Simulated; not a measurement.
System: Pd vacancy in SnPd3 (Pm-3m) (neutral cell). All values below come from PBE, PAW (plane waves to 420 eV).

Cell of 32 host sites held at the relaxed PBE lattice; a 2×2×2 k-point mesh shifted by half a step; Fermi-Dirac width 0.10 eV, spin-restricted; finite-size errors left in. Energies are static. Forms of the defect that were not tried may lie lower.

Barriers: single points on a 4×4×4 k-point mesh shifted by half a step at the bands' geometries (they differ from the bands' own by up to 0.10 eV, and are uncertain by about as much).

The step: one Pd atom jumps into the vacancy from a nearby Pd site. Atoms about the jump, Cartesian Å from the middle of the jump, before and after:

```json
[
 {"atom": "Pd1", "x0": "-0.98", "y0": "0.98", "z0": "0.00", "x1": "0.98", "y1": "-0.98", "z1": "0.00"},
 {"atom": "Sn2", "x0": "1.00", "y0": "0.97", "z0": "2.00", "x1": "0.97", "y1": "1.00", "z1": "2.00"},
 {"atom": "Sn3", "x0": "1.00", "y0": "0.98", "z0": "-2.00", "x1": "0.98", "y1": "1.00", "z1": "-2.00"},
 {"atom": "Pd4", "x0": "-0.97", "y0": "-1.02", "z0": "-2.00", "x1": "-1.02", "y1": "-0.97", "z1": "-2.00"},
 {"atom": "Pd5", "x0": "-0.99", "y0": "-1.02", "z0": "2.00", "x1": "-1.02", "y1": "-0.99", "z1": "2.00"},
 {"atom": "Pd6", "x0": "2.98", "y0": "0.98", "z0": "0.00", "x1": "3.02", "y1": "1.00", "z1": "-0.01"},
 {"atom": "Pd7", "x0": "1.00", "y0": "3.02", "z0": "-0.01", "x1": "0.98", "y1": "2.98", "z1": "0.00"}
]
```

Question: Give the saddle-point geometry and the barrier.

Answer: 
```tsv
atom	x	y	z
Pd1	0.09	0.08	-0.01
Sn2	1.06	1.05	2.19
Sn3	1.06	1.05	-2.21
Pd4	-1.07	-1.08	-2.13
Pd5	-1.07	-1.09	2.11
Pd6	2.96	0.96	-0.02
Pd7	0.98	2.95	-0.01
```
It lies 0.91 eV above the start and 0.91 eV above the end. The program found a first-order saddle point.
